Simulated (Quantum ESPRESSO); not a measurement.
Output of a Quantum ESPRESSO run (abridged):

```
     Message from routine setup:
     using ibrav=0 with symmetry is DISCOURAGED, use correct ibrav instead
     G-vector sticks info
     --------------------
     sticks:   dense  smooth     PW     G-vecs:    dense   smooth      PW
     Sum        2029    1627    463                60039    43143    6567

     bravais-lattice index     =            0
     lattice parameter (alat)  =      12.1112  a.u.
     unit-cell volume          =    1256.1547 (a.u.)^3
     number of atoms/cell      =           10
     number of atomic types    =            4
     number of electrons       =        84.00
     number of Kohn-Sham states=           46
     kinetic-energy cutoff     =      40.0000  Ry
     charge density cutoff     =     200.0000  Ry
     scf convergence threshold =      1.0E-10
     mixing beta               =       0.7000
     number of iterations used =            8  plain     mixing
     Exchange-correlation= SLA  PW   PSX  PSC
                           (   1   4  10   8   0   0   0)

     crystal axes: (cart. coord. in units of alat)
               a(1) = (   0.000000   0.707107   0.707107 )
               a(2) = (   0.707107   0.000000   0.707107 )
               a(3) = (   0.707107   0.707107   0.000000 )

     reciprocal axes: (cart. coord. in units 2 pi/alat)
               b(1) = ( -0.707107  0.707107  0.707107 )
               b(2) = (  0.707107 -0.707107  0.707107 )
               b(3) = (  0.707107  0.707107 -0.707107 )

     ./rb_pbesol_v1.uspp.F.UPF
     Pseudo is Ultrasoft + core correction, Zval =  9.0
     Using radial grid of  881 points,  6 beta functions with:
     Q(r) pseudized with  8 coefficients,  rinner =    1.900   1.900   1.900
                                                       1.900   1.900

     ./na_pbesol_v1.5.uspp.F.UPF
     Pseudo is Ultrasoft, Zval =  9.0
     Using radial grid of  819 points,  5 beta functions with:
   [... lines left out ...]
        10        F      tau(  10) = (  0.7563000  0.7563000  0.2437000  )

     number of k points=    10
                       cart. coord. in units 2pi/alat
        k(    1) = (   0.0000000   0.0000000   0.0000000), wk =   0.0160000
        k(    2) = (   0.1414214   0.1414214  -0.1414214), wk =   0.1280000
        k(    3) = (   0.2828427   0.2828427  -0.2828427), wk =   0.1280000
        k(    4) = (   0.2828427   0.0000000   0.0000000), wk =   0.0960000
        k(    5) = (   0.4242641   0.1414214  -0.1414214), wk =   0.3840000
        k(    6) = (  -0.1414214  -0.4242641   0.4242641), wk =   0.3840000
        k(    7) = (   0.0000000  -0.2828427   0.2828427), wk =   0.1920000
        k(    8) = (   0.5656854   0.0000000   0.0000000), wk =   0.0960000
        k(    9) = (   0.0000000  -0.5656854   0.5656854), wk =   0.1920000
        k(   10) = (  -0.1414214  -0.4242641   0.7071068), wk =   0.3840000

     Dense  grid:    60039 G-vectors     FFT dimensions: (  60,  60,  60)

     Smooth grid:    43143 G-vectors     FFT dimensions: (  50,  50,  50)

     Initial potential from superposition of free atoms

     starting charge      81.9820, renormalised to      84.0000

     negative rho (up, down):  1.412E-01 0.000E+00
     Self-consistent Calculation

     iteration #  1     ecut=    40.00 Ry     beta= 0.70
     Davidson diagonalization with overlap

---- Real-time Memory Report at c_bands before calling an iterative solver
           250 MiB given to the printing process from OS
           102 MiB allocation reported by mallinfo(arena+hblkhd)
------------------
     ethr =  1.00E-02,  avg # of iterations =  2.0

     Threshold (ethr) on eigenvalues was too large:
     Diagonalizing with lowered threshold

     Davidson diagonalization with overlap

---- Real-time Memory Report at c_bands before calling an iterative solver
           301 MiB given to the printing process from OS
           116 MiB allocation reported by mallinfo(arena+hblkhd)
------------------
     ethr =  8.11E-04,  avg # of iterations =  1.0

     negative rho (up, down):  1.363E-01 0.000E+00

     total energy              =    -677.77847400 Ry
     estimated scf accuracy    <       0.66014288 Ry

     iteration #  2     ecut=    40.00 Ry     beta= 0.70
     Davidson diagonalization with overlap

   [... lines left out ...]
     estimated scf accuracy    <       0.02142086 Ry

   [... 5 blocks of this kind left out ...]

     iteration #  9     ecut=    40.00 Ry     beta= 0.70
     Davidson diagonalization with overlap

---- Real-time Memory Report at c_bands before calling an iterative solver
           326 MiB given to the printing process from OS
           138 MiB allocation reported by mallinfo(arena+hblkhd)
------------------
     ethr =  1.83E-11,  avg # of iterations =  2.0

     negative rho (up, down):  1.388E-01 0.000E+00

     total energy              =    -678.03892173 Ry
     estimated scf accuracy    <          5.6E-10 Ry

     iteration # 10     ecut=    40.00 Ry     beta= 0.70
     Davidson diagonalization with overlap

---- Real-time Memory Report at c_bands before calling an iterative solver
           327 MiB given to the printing process from OS
           139 MiB allocation reported by mallinfo(arena+hblkhd)
------------------
     ethr =  6.62E-13,  avg # of iterations =  4.0

     negative rho (up, down):  1.388E-01 0.000E+00
     End of self-consistent calculation

          k = 0.0000 0.0000 0.0000 (  5329 PWs)   bands (ev):

   -45.2420 -24.7438 -24.7438 -24.6869 -24.6869 -24.6869 -21.5336 -21.5043
   -18.2033 -18.0476 -18.0476 -18.0476 -17.6925 -17.6925 -17.2072 -17.2072
   -17.2072  -5.7468  -5.7468  -5.7468  -5.6153  -5.6153  -5.6153  -4.9300
    -1.1148  -1.1148  -1.1148   0.2711   0.2711   0.2711   0.4270   0.4270
     0.8020   0.8020   0.8020   0.9000   0.9000   0.9000   1.1767   1.1767
     1.1767   3.0422   8.1396   8.1396   8.1396   8.6631

     occupation numbers
     1.0000   1.0000   1.0000   1.0000   1.0000   1.0000   1.0000   1.0000
     1.0000   1.0000   1.0000   1.0000   1.0000   1.0000   1.0000   1.0000
     1.0000   1.0000   1.0000   1.0000   1.0000   1.0000   1.0000   1.0000
     1.0000   1.0000   1.0000   1.0000   1.0000   1.0000   1.0000   1.0000
     1.0000   1.0000   1.0000   1.0000   1.0000   1.0000   1.0000   1.0000
     1.0000   1.0000   0.0000   0.0000   0.0000   0.0000

          k = 0.1414 0.1414-0.1414 (  5345 PWs)   bands (ev):

   -45.2420 -24.7438 -24.7438 -24.6869 -24.6868 -24.6868 -21.5299 -21.5062
   -18.2268 -18.0202 -18.0202 -18.0183 -17.7374 -17.7374 -17.2200 -17.1901
   -17.1901  -5.7265  -5.7265  -5.7078  -5.6196  -5.6196  -5.6042  -4.8832
    -1.2133  -1.0668  -1.0668   0.2193   0.2908   0.2908   0.3796   0.3796
     0.7047   0.7399   0.7399   0.8333   0.8950   0.8950   1.1141   1.1141
     1.1429   3.2674   7.9230   8.3019   8.3019   9.2513

     occupation numbers
     1.0000   1.0000   1.0000   1.0000   1.0000   1.0000   1.0000   1.0000
     1.0000   1.0000   1.0000   1.0000   1.0000   1.0000   1.0000   1.0000
     1.0000   1.0000   1.0000   1.0000   1.0000   1.0000   1.0000   1.0000
     1.0000   1.0000   1.0000   1.0000   1.0000   1.0000   1.0000   1.0000
     1.0000   1.0000   1.0000   1.0000   1.0000   1.0000   1.0000   1.0000
     1.0000   1.0000   0.0000   0.0000   0.0000   0.0000

   [... 8 blocks of this kind left out ...]

     highest occupied, lowest unoccupied level (ev):     3.7300    7.8036

!    total energy              =    -678.03892173 Ry
   [... lines left out ...]
     ewald contribution        =    -390.46886063 Ry

     convergence has been achieved in  10 iterations

     negative rho (up, down):  1.388E-01 0.000E+00

     Forces acting on atoms (cartesian axes, Ry/au):

     atom    1 type  1   force =     0.00000000   -0.00000000   -0.00000000
     atom    2 type  1   force =    -0.00000000    0.00000000    0.00000000
     atom    3 type  2   force =    -0.00000000    0.00000000   -0.00000000
     atom    4 type  3   force =    -0.00000000   -0.00000000   -0.00000000
     atom    5 type  4   force =    -0.00367849   -0.00000000    0.00000000
     atom    6 type  4   force =     0.00367849    0.00000000    0.00000000
     atom    7 type  4   force =     0.00000000   -0.00367849    0.00000000
     atom    8 type  4   force =     0.00000000    0.00367849    0.00000000
     atom    9 type  4   force =     0.00000000    0.00000000   -0.00367849
     atom   10 type  4   force =     0.00000000    0.00000000    0.00367849

     Total force =     0.009010     Total SCF correction =     0.000012

     negative rho (up, down):  1.388E-01 0.000E+00
          total   stress  (Ry/bohr**3)                   (kbar)     P=      -20.00
  -0.00013594   0.00000000   0.00000000          -20.00        0.00        0.00
   0.00000000  -0.00013594   0.00000000            0.00      -20.00        0.00
   0.00000000   0.00000000  -0.00013594            0.00        0.00      -20.00

   JOB DONE.
```

### Question
What input produced this log?

### Answer
Other spellings and defaults could give the same log, and not every line can be read from it. The input that was run (DFT, PBEsol, plane waves, GBRV 1.5 ultrasoft (PBESOL) pseudopotentials):

```fortran
&control
   calculation = 'scf'
   outdir = './tmp'
   pseudo_dir = './'
   verbosity = 'high'
   tprnfor = .true.
   tstress = .true.
/
&system
   ibrav = 0
   nat = 10
   ntyp = 4
   ecutwfc = 40
   ecutrho = 200
   occupations = 'fixed'
   nbnd = 46
/
&electrons
   conv_thr = 1.0d-10
   mixing_beta = 0.7
/
ATOMIC_SPECIES
Rb    85.4678  rb_pbesol_v1.uspp.F.UPF
Na    22.9898  na_pbesol_v1.5.uspp.F.UPF
Sb   121.7600  sb_pbesol_v1.4.uspp.F.UPF
F     18.9984  f_pbesol_v1.4.uspp.F.UPF
ATOMIC_POSITIONS bohr
Rb   12.8458337962   12.8458337962   12.8458337962
Rb    4.2819445987    4.2819445987    4.2819445987
Na    8.5638891975    8.5638891975    8.5638891975
Sb    0.0000000000    0.0000000000    0.0000000000
F     4.1740395948    8.5638891975    8.5638891975
F    12.9537388001    8.5638891975    8.5638891975
F     8.5638891975    4.1740395948    8.5638891975
F     8.5638891975   12.9537388001    8.5638891975
F     8.5638891975    8.5638891975    4.1740395948
F     8.5638891975    8.5638891975   12.9537388001
K_POINTS automatic
5 5 5  0 0 0
CELL_PARAMETERS angstrom
   0.0000000000     4.5318150000     4.5318150000
   4.5318150000     0.0000000000     4.5318150000
   4.5318150000     4.5318150000     0.0000000000
```

The starting cell comes from a database of computed structures (which also holds hypothetical and non-ambient phases and stackings), without a prior relaxation at this level. Spin-orbit coupling is off.
